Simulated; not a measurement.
Tl: stress against strain

Tl (hcp, P6_3/mmc, 28.627 Å³/atom at rest, c along z) under a strain ε along a direction in the basal plane (axis x), the other axes held. PBEsol in a plane-wave DFT program (PAW, default set), 420 eV, 19×19×11 Γ-centred mesh, Fermi-Dirac smearing 0.10 eV; spin-orbit coupling is left out. Ions are relaxed within the symmetry of each cell, except that at ±0.50 % they stayed at their unstrained fractional positions, which makes these two rows slightly too stiff. Stress is positive for a compressed cell.

Here s stands for strain and y for stress xx.

```
strain (%)  stress xx (GPa)
----------  ---------------
-1.50                  0.64
-1.00                  0.42
-0.50                  0.23
0.00                   0.00
0.50                  -0.22
1.00                  -0.38
1.50                  -0.56
3.00                      ?
```

Question: Using a straight line, estimate the missing y at s = 3.00 from the other rows, showing the fit.

Answer: Means: s 0, y 0.019. About the means, the sum of products is -2.8250 and the sum of squares of s is 7.0000; the slope is their ratio. Least squares gives y = 0.019 - 0.4036·s. Residuals (row less fit): 0.016, -0.003, 0.009, -0.019, -0.037, 0.005, 0.026; standard error 0.024 (degrees of freedom: 5). The slope gives the elastic constant C11 = 40 ± 0.9 GPa. At the withheld row, y = 0.019 - 0.4036 × 3.0 = -1.192 GPa. The calculation gives -1.05 GPa, 0.142 GPa above the prediction (8.4 % of the range of y in the table). The row lies outside the fitted rows, so this is an extrapolation. From the scatter of the fitted rows alone, a prediction at this place has a standard error of 0.037 GPa, so the miss is 3.8 times that.

One order more, fitted to all 13 runs of the series, follows each within 0.02, so the miss is the next term of a smooth law. In a metal these values are sensitive to mesh and smearing; energies are taken to zero smearing, stresses follow the free energy. Rows are the converged runs of the series near zero and its far end; series whose fitted rows scatter by over a few per cent of the range, as at a crossing or softening among them, aren't shown in this form. Most that stay on the fit to the last digits aren't either.
